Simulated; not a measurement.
Structure of amorphous Ti20O38 (periodic cell):

```yaml
crystal:
  lattice:
    - [8.80014, 0.00000, 0.00000]
    - [0.00000, 8.80014, 0.00000]
    - [0.00000, 0.00000, 8.80014]
  atoms:
    - { symbol: Ti, position: [0.95200, 0.36725, 0.97908] }
    - { symbol: Ti, position: [0.70597, 0.10544, 0.33071] }
    - { symbol: Ti, position: [0.17810, 0.81428, 0.13189] }
    - { symbol: Ti, position: [0.08986, 0.66786, 0.72845] }
    - { symbol: Ti, position: [0.61455, 0.75032, 0.29473] }
    - { symbol: Ti, position: [0.27441, 0.17763, 0.94018] }
    - { symbol: Ti, position: [0.72654, 0.70553, 0.88740] }
    - { symbol: Ti, position: [0.54579, 0.39589, 0.82308] }
    - { symbol: Ti, position: [0.70017, 0.48574, 0.16439] }
    - { symbol: Ti, position: [0.69507, 0.98823, 0.66933] }
    - { symbol: Ti, position: [0.96700, 0.92053, 0.43598] }
    - { symbol: Ti, position: [0.42955, 0.73657, 0.69269] }
    - { symbol: Ti, position: [0.38567, 0.49385, 0.45479] }
    - { symbol: Ti, position: [0.36245, 0.94191, 0.42867] }
    - { symbol: Ti, position: [0.97681, 0.54964, 0.37473] }
    - { symbol: Ti, position: [0.47783, 0.20503, 0.57999] }
    - { symbol: Ti, position: [0.29292, 0.47557, 0.13028] }
    - { symbol: Ti, position: [0.63331, 0.10138, 0.01408] }
    - { symbol: Ti, position: [0.96796, 0.00503, 0.86620] }
    - { symbol: Ti, position: [0.14972, 0.33680, 0.64595] }
    - { symbol: O, position: [0.69006, 0.16940, 0.53557] }
    - { symbol: O, position: [0.72591, 0.89583, 0.44119] }
    - { symbol: O, position: [0.16827, 0.97739, 0.47028] }
    - { symbol: O, position: [0.75893, 0.59897, 0.35674] }
    - { symbol: O, position: [0.44659, 0.72542, 0.47312] }
    - { symbol: O, position: [0.04593, 0.46184, 0.80811] }
    - { symbol: O, position: [0.92417, 0.46867, 0.16551] }
    - { symbol: O, position: [0.46248, 0.97695, 0.63051] }
    - { symbol: O, position: [0.43251, 0.35409, 0.00577] }
    - { symbol: O, position: [0.62477, 0.18930, 0.79912] }
    - { symbol: O, position: [0.28842, 0.30014, 0.48463] }
    - { symbol: O, position: [0.53595, 0.42960, 0.59964] }
    - { symbol: O, position: [0.13202, 0.98336, 0.00965] }
    - { symbol: O, position: [0.46896, 0.11127, 0.37009] }
    - { symbol: O, position: [0.74113, 0.94242, 0.89276] }
    - { symbol: O, position: [0.91220, 0.98441, 0.65655] }
    - { symbol: O, position: [0.15874, 0.31259, 0.06773] }
    - { symbol: O, position: [0.91671, 0.08906, 0.33198] }
    - { symbol: O, position: [0.43042, 0.05316, 0.98664] }
    - { symbol: O, position: [0.19893, 0.53194, 0.31483] }
    - { symbol: O, position: [0.66338, 0.69610, 0.09093] }
    - { symbol: O, position: [0.10483, 0.16425, 0.78529] }
    - { symbol: O, position: [0.94391, 0.75067, 0.86953] }
    - { symbol: O, position: [0.01701, 0.78673, 0.26309] }
    - { symbol: O, position: [0.74967, 0.46737, 0.92221] }
    - { symbol: O, position: [0.67573, 0.25809, 0.17426] }
    - { symbol: O, position: [0.26006, 0.54701, 0.63656] }
    - { symbol: O, position: [0.87669, 0.17198, 0.97094] }
    - { symbol: O, position: [0.35478, 0.84821, 0.23059] }
    - { symbol: O, position: [0.50294, 0.61139, 0.84928] }
    - { symbol: O, position: [0.99642, 0.39404, 0.50461] }
    - { symbol: O, position: [0.24181, 0.80887, 0.75556] }
    - { symbol: O, position: [0.65510, 0.77085, 0.69615] }
    - { symbol: O, position: [0.22420, 0.63785, 0.02598] }
    - { symbol: O, position: [0.65295, 0.96149, 0.17748] }
    - { symbol: O, position: [0.48410, 0.51214, 0.25656] }
    - { symbol: O, position: [0.35171, 0.27149, 0.75806] }
    - { symbol: O, position: [0.99864, 0.70011, 0.54415] }
```

Method: PBE, scalar-relativistic without spin-orbit coupling (plane waves to 420 eV, PAW). Neutral PBE cell, which sets geometry, pressure and energy: sampling: a 2×2×2 Γ-centred mesh; Fermi-Dirac width 0.02 eV; no spin polarisation. The usual formal charges leave 4 electrons over, so the level spacing at the Fermi energy parts defect or band states and needn't be the band gap.

It comes from a melt-quench run on a machine-learned potential (CHGNet), relaxed afterwards by DFT. O atoms were pushed apart under 1.9 Å during the dynamics, to hinder bonds among them. The hot cell started wider than the set density and was brought back towards it in steps. It is the lowest in DFT energy of 2 quenches. It is a model cell: composition and starting density were chosen by hand, and all elements were melted together. No dispersion term was used. Its density started from a set value of 3.88 and ended at 3.81 g/cm³. The quench (nominally 240 K/ps over its main leg) was far faster than any real one, so the model tends to hold more defects than a real film. A cell of this size samples the disorder only roughly. The volume was free in the relaxation, at fixed shape.

**Question.** Give the pressure, the energy against reference phases and the spacing of the highest filled and lowest empty levels.

**Answer.** 
```yaml
Pressure on a 2×2×2 Γ-centred mesh: 0.0 kbar
Largest force and stress component on that mesh (the relaxation ran on one k-point at (1/4, 1/4, 1/4)): 0.12 eV/Å and 1.8 GPa
Energy relative to anatase TiO2 + Ti2O3 (R-3c) (lowest mix at this level among the phases computed, not always the ambient ones): 0.134 eV/atom
Level spacing at the Fermi energy on a 2×2×2 Γ-centred mesh (PBE): within the smearing (under twice its width)
```

**Question.** At PBE and the zone centre, how localised are the states just below and above the Fermi level (participation number: the atoms over which a state spreads)?

**Answer.** The highest filled state is spread over 17.6 atoms' worth, largest on Ti16, with weights by element (charge in smoothed Voronoi cells) Ti 0.76, O 0.24. The lowest empty state is spread over 16.8 atoms' worth, largest on Ti7, with weights by element (charge in smoothed Voronoi cells) Ti 0.81, O 0.19.

The spare electrons fill defect levels or the bottom of the conduction band, and the levels at the Fermi energy are partly filled.

Neighbours within Ti-Ti 3.12 Å, Ti-O 2.58 Å, O-O 1.58 Å count as bonded. Two cations that share two anions don't count as bonded, nor two that share one unless they lie closer than Ti-Ti 3.04 Å.

A PBE run on one k-point at (1/4, 1/4, 1/4), started with 1 μB on atoms that lack a bond or may hold spare charge, kept moments. Its mesh and smearing differ from those of the unpolarised run above, so their energies don't tell which state is lower.
